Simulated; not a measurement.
Amorphous alumina (Al₃₂O₄₈), 80 atoms at 2.86 g/cm³, one PBE-relaxed geometry, zone centre. Methods: PBE, scalar-relativistic without spin-orbit coupling; r2SCAN, scalar-relativistic without spin-orbit coupling; HSE06, scalar-relativistic without spin-orbit coupling. Plane waves to 420 eV (r2SCAN 500 eV); exact exchange is cut at the cell's faces. At PBE the levels at the filled edge of the gap are localised (band-tail or defect states), and the nearest spread-out levels lie 4.0 eV apart at the zone centre. All rungs ran without spin polarisation.

It comes from a melt-quench run on a machine-learned potential (CHGNet), relaxed afterwards by DFT. O atoms were pushed apart under 1.9 Å during the dynamics, to hinder bonds among them. The hot cell started wider than the set density and was brought back towards it in steps. It is the lowest in DFT energy of 2 quenches. It is a model cell: composition and starting density were chosen by hand, and all elements were melted together. No dispersion term was used. Its density started from a set value of 2.97 and ended at 2.86 g/cm³. The simulated quench (nominally 340 K/ps over its main leg) is rapid and tends to freeze in more defects than a deposited or slowly cooled glass has. A cell of this size samples the disorder only roughly. Volume and shape were free in the relaxation.

The relaxation ran on the zone centre alone. At PBE the level gap is 3.30 eV on a 2×2×2 Γ-centred mesh, and the spacing at the zone centre alone 3.29 eV.

Task: What zone-centre spacing does r2SCAN give, roughly?

Result: 3.89 eV (+0.60 eV against PBE).

Task: What zone-centre spacing does HSE06 give, roughly?

Result: 4.93 eV (+1.64 eV against PBE).

The highest filled and the lowest empty state spread over these numbers of atoms (participation numbers): PBE: 4.9 and 47.7; r2SCAN: 4.9 and 45.4; HSE06: 5.1 and 45.7.
